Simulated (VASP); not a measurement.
## KTaO3: energy against volume

KTaO3 (cubic perovskite, Pm-3m, 12.425 Å³/atom and stress up to 0.28 GPa in the relaxed cell, cube axes along x, y and z) under an equal strain ε along all three axes. LDA in VASP (plane waves, PAW), 600 eV, 8×8×8 Γ-centred mesh, Gaussian smearing 0.05 eV; ions are relaxed, or left where forces stay under 0.02 eV/Å, within the symmetry of each cell.

Here V stands for volume and E for E less E0.

| volume (Å³/atom) | E less E0 (meV/atom) | pressure (GPa) |
|---|---|---|
| 11.3399 | ? | ? |
| 11.6943 | 32.98 | 14.79 |
| 11.8742 | 18.29 | 10.62 |
| 12.0559 | 8.06 | 6.73 |
| 12.2395 | 2.04 | 3.10 |
| 12.4250 | 0.00 | -0.28 |
| 12.6123 | 1.79 | -3.43 |
| 12.8014 | 7.17 | -6.35 |
| 12.9925 | 15.97 | -9.07 |
| 13.1855 | 28.02 | -11.58 |

Taking the third-order Birch-Murnaghan form, a cubic in V^(-2/3) for E over the 9 complete rows: With u = V^(-2/3) - 0.187, the rows have u = 0.007096, 0.005131, 0.003196, 0.001289, -0.000590, -0.002440, -0.004262, -0.006059, -0.007828. Least squares gives E = 0.227 + 692.66·u + 547665·u² + 722584·u³. Residuals (row less fit): 0.003, -0.007, 0.002, 0.009, -0.009, 0.003, 0.003, -0.005, 0.002; standard error 0.007 (degrees of freedom: 5). Its minimum lies at u = -0.000633, so V0 = (0.186367)^(-3/2) = 12.43. There d²E/du² = 1093000 and d³E/du³ = 4336000, so B0 = (4/9) × 12.43^(-7/3) × 1093000 × 0.160218 = 217 GPa (the last factor turns the table's units into GPa), and B0' = 4 + (2/3) × 0.186367 × (4336000)/1093000 = 4.5. B0' rests on the cubic coefficient alone and has a standard error of 0.1 from these residuals.

### Question
Estimate the missing E (V = 11.3399); what did the run itself give?

### Answer
u = 0.011119, so E = 0.227 + 692.66 × 0.011119 + 547665 × 0.011119² + 722584 × 0.011119³ = 76.631 meV/atom. The calculation gives 76.56 meV/atom, 0.071 meV/atom below the prediction (0.1 % of the range of E in the table). The row lies outside the fitted rows, so this is an extrapolation. From the scatter of the fitted rows alone, a prediction at this place has a standard error of 0.035 meV/atom, so the miss is 2.0 times that.

The primitive cell can neither tilt nor turn polar against its symmetry, as such crystals can under strain. Other structures, which can take over under pressure, weren't tried. The same form fitted to the pressure column gives B0' = 4.5; series where the two differ by over 0.4 aren't shown. Rows are the converged runs of the series near zero and its far end, less any whose ions stayed unrelaxed beside relaxed ones; series whose fitted rows scatter by over a few per cent of the range, as at a crossing or softening among them, aren't shown in this form.
